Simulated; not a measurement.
A computed series for SrO: response to strain

The reference is SrO in the rock salt structure (space group Fm-3m, No. 225; a = 5.1949 Å). Axes: x, y, z lie along the cube axes.

Strains are applied to the cell and any free atomic positions relax.

Level of theory: PBE, no spin-orbit coupling.

Notes on the quantities. energy relative to the base: free energy F; pressure: mean of the normal stresses, compression positive.

```json
[
 {"case": "base", "smallest direct gap": "3.42 eV", "band gap": "3.33 eV", "energy relative to the base": "0 meV/atom", "pressure": "0.0 kbar"},
 {"case": "tensor shear ε_xy = +0.57 %", "smallest direct gap": "3.41 eV", "band gap": "3.31 eV", "energy relative to the base": "+0.4 meV/atom", "pressure": "0.0 kbar"},
 {"case": "tensor shear ε_xy = +1.43 %", "smallest direct gap": "3.38 eV", "band gap": "3.29 eV", "energy relative to the base": "___", "pressure": "0.0 kbar"},
 {"case": "tensor shear ε_xy = +1.71 %", "smallest direct gap": "___", "band gap": "3.28 eV", "energy relative to the base": "+3.5 meV/atom", "pressure": "0.0 kbar"},
 {"case": "tensor shear ε_xy = +0.86 %", "smallest direct gap": "3.40 eV", "band gap": "3.30 eV", "energy relative to the base": "+0.9 meV/atom", "pressure": "0.0 kbar"},
 {"case": "tensor shear ε_xy = +2.00 %", "smallest direct gap": "3.36 eV", "band gap": "3.27 eV", "energy relative to the base": "+4.8 meV/atom", "pressure": "-0.1 kbar"}
]
```

Question: Some entries are withheld; estimate them.

Answer: 
- tensor shear ε_xy = +1.43 %, energy relative to the base: +2.4 meV/atom
- tensor shear ε_xy = +1.71 %, smallest direct gap: 3.37 eV

No phonon test of stability was made.
